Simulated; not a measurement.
We consider Li₃Bi (Fm-3m, No. 225, 4 atoms in the cell; start mp-23222), described by r²SCAN (PAW).

Settings: plane-wave cutoff 560 eV, 10×10×10 k mesh, Fermi–Dirac smearing 0.01 eV, scalar-relativistic PAW data made under PBE.

Cell (relaxed with PBEsol):

```
BiLi3
1.0
    0.00000     3.32637     3.32637
    3.32637     0.00000     3.32637
    3.32637     3.32637     0.00000
Li Bi
3 1
Direct
  0.75000   0.75000   0.75000
  0.25000   0.25000   0.25000
  0.50000   0.50000   0.50000
  0.00000   0.00000   0.00000
```

### Question
Give the computed band gap and smallest direct gap on the k points sampled.

### Answer

* **band gap**: 0.77 eV
* **smallest direct gap on the k points sampled**: 1.68 eV

Note: cell and atoms aren't relaxed at this level (pressure 0.7 GPa).

Spin–orbit coupling is not included; with these elements it can move the gap by several tenths of an eV or more.

Static lattice: no zero-point or thermal effects.

A start named mp-… is a Materials Project structure, which need not be a measured phase.
